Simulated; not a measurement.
## A computed series for Be2C: response to strain

Consider Be2C (space group Fm-3m, No. 225; a = 4.311 Å).

Strains are applied to the cell and any free atomic positions relax.

Method: PBEsol, no spin-orbit coupling.

Notes on the quantities. energy relative to the base: free energy F.

```tsv
isotropic strain (%)	energy relative to the base (meV/atom)
-3	37.5
-2.5	25.7
-2	16.2
-1	4.0
0	0.0
0.5	0.9
2	?
2.5	22.7
3	32.2
```

Question: Fit ΔE = Aε² + Bε³ (ε in %) to the rows shown and predict the withheld row.

Answer: Least squares on the printed values gives A = 3.87 and B = -0.097 meV/atom (largest residual 0.1 meV/atom); this predicts 14.7 meV/atom, and the run gives 14.7 meV/atom, in agreement.

Whether these cells are dynamically stable was not tested.
